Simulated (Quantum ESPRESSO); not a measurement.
A working Quantum ESPRESSO input for CdI₂ (P3m1, 18 atoms in the cell) (DFT, PBEsol, plane waves, GBRV 1.5 ultrasoft (PBESOL) pseudopotentials):

```fortran
&CONTROL
  calculation = 'scf'
  prefix = 'CdI2'
  outdir = './out'
  pseudo_dir = './'
  tprnfor = .true.
  tstress = .true.
/
&SYSTEM
  ibrav = 0
  nat = 18
  ntyp = 2
  ecutwfc = 40
  ecutrho = 200
  occupations = 'smearing'
  smearing = 'gaussian'
  degauss = 0.000734986
/
&ELECTRONS
  conv_thr = 1.0d-9
/
ATOMIC_SPECIES
Cd   112.4140  cd_pbesol_v1.uspp.F.UPF
I    126.9045  i_pbesol_v1.uspp.F.UPF
ATOMIC_POSITIONS {crystal}
Cd    0.3333333333    0.6666666667    0.5418500000
Cd    0.6666666667    0.3333333333    0.7081500000
Cd    0.3333333333    0.6666666667    0.8750200000
Cd    0.0000000000    0.0000000000    0.0417300000
Cd    0.0000000000    0.0000000000    0.3748700000
Cd    0.3333333333    0.6666666667    0.2083400000
I     0.6666666667    0.3333333333    0.0815200000
I     0.0000000000    0.0000000000    0.8352800000
I     0.3333333333    0.6666666667    0.3351800000
I     0.6666666667    0.3333333333    0.9148400000
I     0.6666666667    0.3333333333    0.5815400000
I     0.3333333333    0.6666666667    0.0019700000
I     0.0000000000    0.0000000000    0.6684300000
I     0.0000000000    0.0000000000    0.5020800000
I     0.6666666667    0.3333333333    0.4146400000
I     0.6666666667    0.3333333333    0.2481000000
I     0.3333333333    0.6666666667    0.7478700000
I     0.0000000000    0.0000000000    0.1685900000
K_POINTS {automatic}
5 5 1  0 0 0
CELL_PARAMETERS {angstrom}
   4.3561341696     0.0000000000     0.0000000000
  -2.1780670848     3.7725228531     0.0000000000
   0.0000000000     0.0000000000    43.9673470000
```

The run converged in 12 iterations: free energy E − TS -19988.7906 eV; top of the valence band (on the code's own zero) 2.69 eV; gap on the k-point mesh 2.21 eV; pressure -2.37 GPa; largest force (vector length) 0.421 eV/Å. Each of these slips is then made, one at a time:

(1)
```diff
-I    126.9045  i_pbesol_v1.uspp.F.UPF
+I    126.9045  i_pbesol_v1.uspp.F
```

(2)
```diff
-  ntyp = 2
+  ntyp = 1
```

Task: How does each altered input end?

Result: 
(1) A potential or basis that cannot be found. The program stopped before any SCF iteration.
```
Error in routine readpp (1):
file ./i_pbesol_v1.uspp.F not found
```

(2) A species count that does not match the list of species. The program stopped before any SCF iteration.
```
Error in routine read_cards (7):
species I in ATOMIC_POSITIONS is nonexistent
```

The starting cell comes from a database of computed structures (which also holds hypothetical and non-ambient phases and stackings), without a prior relaxation at this level. Its lattice was rescaled by a random factor within 2.5 % of one. Spin-orbit coupling is off.

Left out of this page: 4 runs of the series outside the window shown, repeating another row's setting, or not comparable; 1 run of the series stopped by limits of time or memory.
